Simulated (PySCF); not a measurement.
PySCF 2.14.0, PBE0/def2-svp, cosx: cluster of 5 water molecules, 15 atoms. The geometry is a generated start, not checked to be a minimum at this level.

```python
import time
import numpy
from pyscf import lib
from pyscf import gto, scf, dft, mp, cc, sgx
lib.logger.TIMER_LEVEL = 4
t0 = time.perf_counter()

mol = gto.M(
    atom='''
O      1.16571000     0.75520000     1.19931000
H      1.34093000     0.55507000     2.11892000
H      1.78627000     0.21207000     0.71314000
O      1.18390000     0.68477000    -1.95420000
H      1.37983000    -0.01628000    -1.33244000
H      1.57057000     1.46796000    -1.56234000
O     -1.77899000     0.66272000     1.20801000
H     -2.35559000     1.29008000     0.77167000
H     -2.27369000     0.37599000     1.97580000
O     -1.90261000     0.76890000    -1.81281000
H     -1.89376000     0.69203000    -2.76699000
H     -1.53386000    -0.05809000    -1.50208000
O      1.27828000    -2.39458000     1.32400000
H      0.68035000    -1.82055000     0.84502000
H      1.35266000    -3.17528000     0.77499000
''',
    basis='def2-svp',
    max_memory=4000,
    verbose=4,
)
mf = dft.RKS(mol, xc='pbe0')
mf = sgx.sgx_fit(mf, pjs=True)
mf.with_df.dfj = True
mf.chkfile = None
mf.kernel()
print('SCF converged:', mf.converged)
print('E(SCF) = %.10f' % mf.e_tot)
print('basis functions:', mol.nao_nr())
print('integrals held in memory:', getattr(mf, '_eri', None) is not None)
t1 = time.perf_counter()
print('wall of the SCF part: %.3f s' % (t1 - t0))
print('run ended')
```

```bash
OMP_NUM_THREADS=32 OPENBLAS_NUM_THREADS=1 python -u run.py
```

The program reports basis functions: 120.

It runs on a single node (Arm Neoverse V2, 96 cores on 1 socket, no SMT, 1 L3 cache group).

On 32 threads, 1 BLAS thread this takes 3.4 s. Each time is the median wall time of two to five repeats, run one at a time on the otherwise empty machine; start-up is included. Processes are pinned to neighbouring cores unless said otherwise. The times hold for this build (PyPI wheel: OpenMP (GNU), a bundled serial OpenBLAS 0.3.3 under its C layer, NumPy's threaded OpenBLAS held to generic ARMv8 kernels, libcint, Libxc). Scratch files lie in a memory file system.

### Question
Speed this job up; the result has to stay within 1.0 meV/atom in energy. Keep to 32 cores.

### Answer
One answer among several that fit: going from two_electron_scheme = COSX exchange (sgx_fit, pjs) with fitted J to two_electron_scheme = density fitting, one of the fastest of the measured ones that keep the result.

```diff
-mf = sgx.sgx_fit(mf, pjs=True)
-mf.with_df.dfj = True
+mf = mf.density_fit()
```

Time: 3.4 s to 1.5 s (2.3× as fast). The largest move is in J and K builds (net of one-off fitting integrals): 1.9 s to 0.11 s. These two results differ by: energy 0.21 meV/atom. Others tried: two_electron_scheme = exact four-centre integrals, mol.max_memory = 500 MB, mf.with_df.grids_level_i = not set, mf.with_df.grids_level_f = not set (1.5 s); two_electron_scheme = density fitting, aux = def2-universal-jkfit, mf.with_df.grids_level_i = not set, mf.with_df.grids_level_f = not set (1.5 s); two_electron_scheme = exact four-centre integrals, mf.with_df.grids_level_i = not set, mf.with_df.grids_level_f = not set (1.5 s); two_electron_scheme = exact four-centre integrals, mol.max_memory = 200000 MB, mf.with_df.grids_level_i = not set, mf.with_df.grids_level_f = not set (1.5 s); two_electron_scheme = density fitting, aux = autoaux, mf.with_df.grids_level_i = not set, mf.with_df.grids_level_f = not set (1.7 s); two_electron_scheme = density fitting of J alone, exact K, aux = chosen by PySCF (default), mf.with_df.grids_level_i = not set, mf.with_df.grids_level_f = not set (1.8 s); two_electron_scheme = COSX exchange (sgx_fit, pjs) with fitted J, aux = chosen by PySCF (default), mf.with_df.grids_level_i = 1, mf.with_df.grids_level_f = 1 (2.5 s); two_electron_scheme = COSX exchange (sgx_fit, pjs=False) with fitted J, aux = chosen by PySCF (default), mf.with_df.grids_level_i = 2 (default), mf.with_df.grids_level_f = 2 (default) (3.6 s); two_electron_scheme = COSX exchange (sgx_fit, pjs) with fitted J, aux = chosen by PySCF (default), mf.with_df.grids_level_i = 1, mf.with_df.grids_level_f = 3 (3.9 s); two_electron_scheme = COSX exchange (sgx_fit, pjs) with fitted J, aux = chosen by PySCF (default), mf.with_df.grids_level_i = 1, mf.with_df.grids_level_f = 4 (5.1 s). Launch, exit and the like take 0.39 s of the 1.5 s.
